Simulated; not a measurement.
# Pt: response to strain

Start from Pt in the fcc (Cu type) structure (space group Fm-3m, No. 225; a = 3.972 Å; relaxed with 0.1 eV smearing). Axes: x, y, z lie along the cube axes.

Strains are applied to the cell and any free atomic positions relax; under biaxial strain the out-of-plane vector relaxes too; under stress the whole cell relaxes.

The values are results of PBE (PAW, spin-orbit coupling left out), earlier PAW set, not measurements.

Notes on the quantities. energy relative to the base: free energy F; pressure: mean of the normal stresses, compression positive.

| case | energy relative to the base | shortest interatomic distance | space group | pressure |
|---|---|---|---|---|
| base | 0 meV/atom | 2.809 Å | Fm-3m (No. 225) | 0.0 GPa |
| biaxial strain −2.39 %, plane normal [111], relaxed out of plane | +20 meV/atom | 2.741 Å | R-3m (No. 166) | 5.9 GPa |
| isotropic strain −3.80 % | +186 meV/atom | 2.702 Å | Fm-3m (No. 225) | 39.2 GPa |
| isotropic strain −2.79 % | +96 meV/atom | 2.730 Å | Fm-3m (No. 225) | 26.3 GPa |
| isotropic strain +1.26 % | +16 meV/atom | 2.844 Å | Fm-3m (No. 225) | -8.4 GPa |
| isotropic strain +4.60 % | +187 meV/atom | 2.938 Å | Fm-3m (No. 225) | -22.8 GPa |
| uniaxial strain ε_xx = +0.29 % | +0.1 meV/atom | 2.809 Å | I4/mmm (No. 139) | -0.7 GPa |
| uniaxial strain ε_yy = +5.86 % | +45 meV/atom | 2.809 Å | I4/mmm (No. 139) | -11.7 GPa |
| uniaxial stress, 1 GPa tension along z | +0.4 meV/atom | 2.800 Å | I4/mmm (No. 139) | – |
| uniaxial stress, 3 GPa compression along z | +4.1 meV/atom | 2.789 Å | I4/mmm (No. 139) | – |

Stability under load was not tested beyond the relaxation. All final runs are without spin polarisation. Pt lies near a magnetic instability that expansion can trigger; it was not tested.
